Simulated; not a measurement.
Take W in the bcc (W type) structure (space group Im-3m, No. 229; a = 3.184 Å) as the base. Axes: x, y, z lie along the cube axes.

Calculations: PBE (PAW, no spin-orbit coupling).

For the base:

| Quantity | Value |
|---|---|
| Pressure | 0.0 GPa |
| Shortest interatomic distance | 2.757 Å |

The change: biaxial strain −2.27 %, plane normal [001], relaxed out of plane (Cartesian); in-plane vectors clamped, the third vector and the atoms free.

**Question.** Predict the new energy relative to the base.

**Answer.** The energy rises by 32 meV/atom.

**Question.** What does the calculation give for the pressure after the change?

**Answer.** The pressure (mean of the normal stresses, compression positive) goes from zero to 9.3 GPa.

**Question.** Predict the new shortest interatomic distance.

**Answer.** The shortest interatomic distance falls by 0.025 Å (2.757 Å → 2.732 Å).

Without a gap, meshes like the base's 20×20×20 leave anisotropic stresses uncertain by several tenths of a GPa, and small strain energies with them. No phonon test of stability was made. The final runs are not spin-polarised.
